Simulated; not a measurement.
## (AlN)7/(TiN)7 rock salt (110) superlattice on TiN (AlN held in this type, which need not be the stable form)

A (110) superlattice of 7 layers of AlN and 7 of TiN (both in the rock salt type), in-plane lattice that of TiN; the cell holds Al7N14Ti7 (AlN held in this type, which need not be the stable form).

All values below come from PBE (plane waves to 420 eV, PAW). Scalar-relativistic, without spin–orbit coupling; the runs are not spin-polarised. Its k-point mesh 12×9×2, Fermi–Dirac width 0.05 eV.

* **period**: 20.52 Å
* **in-plane lattice vector**: 3.003 Å
* **strain of bulk AlN held on this lattice, in plane and along the normal**: +4.33 and +4.35 %, then -0.86 %
* **band offsets**: not given, since the middle of a layer isn't like its bulk (the averaged potential bends, or planes rumple or pair)

```yaml
crystal:
  lattice:
    - [3.00284, 0.00000, 0.00000]
    - [0.00000, 4.24761, 0.00000]
    - [0.00000, 0.00000, 20.52198]
  atoms:
    - { symbol: Al, position: [0.00000, 0.00000, 0.99810] }
    - { symbol: N, position: [0.00000, 0.50000, 0.99944] }
    - { symbol: Al, position: [0.50000, 0.50000, 0.06682] }
    - { symbol: N, position: [0.50000, 0.00000, 0.06715] }
    - { symbol: Al, position: [0.00000, 0.00000, 0.13688] }
    - { symbol: N, position: [0.00000, 0.50000, 0.13687] }
    - { symbol: Al, position: [0.50000, 0.50000, 0.20628] }
    - { symbol: N, position: [0.50000, 0.00000, 0.20628] }
    - { symbol: Al, position: [0.00000, 0.00000, 0.27569] }
    - { symbol: N, position: [0.00000, 0.50000, 0.27569] }
    - { symbol: Al, position: [0.50000, 0.50000, 0.34575] }
    - { symbol: N, position: [0.50000, 0.00000, 0.34541] }
    - { symbol: Al, position: [0.00000, 0.00000, 0.41447] }
    - { symbol: N, position: [0.00000, 0.50000, 0.41313] }
    - { symbol: Ti, position: [0.50000, 0.50000, 0.49079] }
    - { symbol: N, position: [0.50000, 0.00000, 0.48312] }
    - { symbol: Ti, position: [0.00000, 0.00000, 0.56159] }
    - { symbol: N, position: [0.00000, 0.50000, 0.56009] }
    - { symbol: Ti, position: [0.50000, 0.50000, 0.63078] }
    - { symbol: N, position: [0.50000, 0.00000, 0.63372] }
    - { symbol: Ti, position: [0.00000, 0.00000, 0.70628] }
    - { symbol: N, position: [0.00000, 0.50000, 0.70628] }
    - { symbol: Ti, position: [0.50000, 0.50000, 0.78178] }
    - { symbol: N, position: [0.50000, 0.00000, 0.77884] }
    - { symbol: Ti, position: [0.00000, 0.00000, 0.85098] }
    - { symbol: N, position: [0.00000, 0.50000, 0.85247] }
    - { symbol: Ti, position: [0.50000, 0.50000, 0.92178] }
    - { symbol: N, position: [0.50000, 0.00000, 0.92944] }
```
